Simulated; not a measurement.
Results of r²SCAN+rVV10 (PAW) for antifluorite Be₂C.

Numerical settings: plane-wave cutoff 560 eV, 14×14×14 k mesh, Fermi–Dirac smearing 0.01 eV, scalar-relativistic PAW data made under PBE.

Pressure at four volumes; x = ln(V/6.710 Å³). One pressure is withheld.

```
V (Å³/atom)        x  P (GPa)
-----------  -------  -------
6.307        -0.0619        ?
6.441        -0.0409     9.15
6.710         0.0000     0.04
7.112         0.0582   -10.90
```

Pass a parabola P(x) through the three rows shown, estimate the bulk modulus and its pressure derivative near zero pressure, and predict the withheld pressure.

Slopes between the rows: (0.04 − (9.15))/(0.0000 − (-0.0409)) = -222.74 and (-10.90 − (0.04))/(0.0582 − (0.0000)) = -187.97 GPa. Their difference over the span 0.0991 is c = 34.77/0.0991 = 350.9 GPa, so P(x) = 9.15 + (-222.74)(x − (-0.0409)) + 350.9 (x − (-0.0409))(x − (0.0000)). At the middle row B = −dP/dx = −[-222.74 + 350.9 × 0.0409] = 208.4 GPa, and B′ = dB/dP = 2c/B = 3.4. At x = -0.0619 the parabola gives 14.28 GPa; the run gives 14.36 GPa. The Birch–Murnaghan fit to the energies at all volumes has B0 = 208 GPa and B′ = 3.5.
